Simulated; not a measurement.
The parent structure is Sc in the hcp (Mg type) structure (space group P6_3/mmc, No. 194; relaxed with 0.1 eV smearing).

```xyz
2
Lattice="3.3180 0.0000 0.0000 -1.6590 2.8735 0.0000 0.0000 0.0000 5.1860" Properties=species:S:1:pos:R:3 pbc="T T T"
Sc     0.0000     1.9156     3.8895
Sc     1.6590     0.9578     1.2965
```

Cartesian axes are those of the cell as printed.

Computed with PBE, PAW, 420 eV (no spin-orbit coupling), earlier PAW set.

Before the change:

| Item | Value |
|---|---|
| Shortest interatomic distance | 3.224 Å |

Modification: tensor shear ε_yz = +3.97 % (engineering shear γ = 0.0794); the atoms relax in the strained cell.

**Question.** What does the calculation give for the energy relative to the base after the change?

**Answer.** The energy increases by 15 meV/atom.

**Question.** Estimate the effect on the largest internal atomic displacement.

**Answer.** The largest internal atomic displacement is 0.011 Å.

**Question.** Estimate the effect on the stress.

**Answer.** The stress (xx, yy, zz, yz, xz, xy; compression positive) is (0.1, -0.2, 0.4, -2.4, 0.0, 0.0) GPa.

**Question.** Estimate the effect on the shortest interatomic distance.

**Answer.** The shortest interatomic distance drops by 0.112 Å to 3.112 Å.

No phonon test of stability was made. The final runs are not spin-polarised.
